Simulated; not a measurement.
Consider HfO₂ in the fluorite structure (space group Fm-3m, No. 225; a = 5.0438 Å). Axes: x, y, z lie along the cube axes.

Computed with PBEsol (PAW; 420 eV plane waves; no spin-orbit coupling).

Strains are applied to the cell and any free atomic positions relax; under biaxial strain the out-of-plane vector relaxes too.

One change was made to it. Results:

The band gap decreases by 0.384 eV, from 3.69 eV to 3.30 eV; the shortest interatomic distance rises by 0.030 Å, from 2.184 Å to 2.214 Å; the energy grows by 26 meV/atom.

Q: Which change produced these results?
A. biaxial strain −1.50 %, plane normal [001], relaxed out of plane
B. biaxial strain +1.50 %, plane normal [001], relaxed out of plane
C. biaxial strain −2.50 %, plane normal [001], relaxed out of plane
D. biaxial strain +2.50 %, plane normal [001], relaxed out of plane
E. biaxial strain −0.50 %, plane normal [001], relaxed out of plane

A: D, biaxial strain +2.50 %, plane normal [001], relaxed out of plane. For comparison, the band gap in the other runs: biaxial strain −1.50 %, plane normal [001], relaxed out of plane gives 3.62 eV; biaxial strain −0.50 %, plane normal [001], relaxed out of plane gives 3.68 eV; biaxial strain +1.50 %, plane normal [001], relaxed out of plane gives 3.47 eV; biaxial strain −2.50 %, plane normal [001], relaxed out of plane gives 3.45 eV.

With Hf present, leaving out spin-orbit coupling can change the band edges. No phonon test of stability was made. This is not the structure that HfO2 has at room temperature and ambient pressure.
